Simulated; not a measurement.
HfN, response to strain

Take HfN in the rock salt structure (space group Fm-3m, No. 225; a = 4.5482 Å; relaxed with 0.1 eV smearing) as the base. Axes: x, y, z lie along the cube axes.

Strains are applied to the cell and any free atomic positions relax.

The values are results of plane-wave PAW DFT at the PBE level (unnamed code 420 eV), spin-orbit coupling left out, not measurements.

Notes on the quantities. energy relative to the base: free energy F.

| uniaxial strain ε_zz (%) | energy relative to the base (meV/atom) |
|---|---|
| 0 | 0.0 |
| 0.5 | 0.5 |
| 1 | 2.0 |
| 1.5 | ? |
| 2 | 7.7 |
| 2.5 | 11.8 |
| 3 | 16.7 |

Question: Fit ΔE = Aε² + Bε³ (ε in %) to the rows shown and predict the withheld row.

Answer: Least squares on the printed values gives A = 2.06 and B = -0.069 meV/atom (largest residual 0.0 meV/atom); this predicts 4.4 meV/atom, and the run gives 4.4 meV/atom, in agreement.

Stability against distortions was not tested. The final runs are not spin-polarised. An odd electron count without spin: HfN.
